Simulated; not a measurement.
## MgS: energy against volume

MgS (rock salt, Fm-3m, 17.607 Å³/atom at rest, cube axes along x, y and z) under an equal strain ε along all three axes. r2SCAN in a plane-wave DFT program (PAW, default set), 500 eV, 11×11×11 Γ-centred mesh, Fermi-Dirac smearing 0.05 eV; ions are relaxed within the symmetry of each cell.

Here V stands for volume and E for E less E0.

```
volume (Å³/atom)  E less E0 (meV/atom)  pressure (GPa)
----------------  --------------------  --------------
16.571                           16.79            5.47
16.826                            9.30            3.97
17.084                            4.07            2.56
17.344                            1.00            1.24
17.607                            0.00            0.00
17.872                            0.97           -1.16
18.140                            3.82           -2.24
18.411                            8.48           -3.25
18.684                           14.85           -4.20
19.239                               ?               ?
```

Fit E of the 9 rows that show it with the third-order Birch-Murnaghan form, a cubic in V^(-2/3). With u = V^(-2/3) - 0.148, the rows have u = 0.005851, 0.004293, 0.002756, 0.001245, -0.000245, -0.001709, -0.003153, -0.004578, -0.005979. Least squares gives E = 0.027 + 220.8·u + 451739·u² + 28267·u³. Residuals (row less fit): 0.001, -0.003, 0.003, -0.002, 0.000, 0.001, -0.001, -0.001, 0.000; standard error 0.002 (degrees of freedom: 5). Its minimum lies at u = -0.000244, so V0 = (0.147756)^(-3/2) = 17.61. There d²E/du² = 903400 and d³E/du³ = 169600, so B0 = (4/9) × 17.61^(-7/3) × 903400 × 0.160218 = 79.8 GPa (the last factor turns the table's units into GPa).

Question: Estimate the missing E (V = 19.239); what did the run itself give?

Answer: u = -0.008723, so E = 0.027 + 220.8 × (-0.008723) + 451739 × (-0.008723)² + 28267 × (-0.008723)³ = 32.455 meV/atom. The calculation gives 32.45 meV/atom, 0.005 meV/atom below the prediction (0.0 % of the range of E in the table). The row lies outside the fitted rows, so this is an extrapolation. The fitted rows scatter only by rounding.

Other structures, which can take over under pressure, weren't tried. Rows are the converged runs of the series near zero and its far end; series whose fitted rows scatter by over a few per cent of the range, as at a crossing or softening among them, aren't shown in this form.
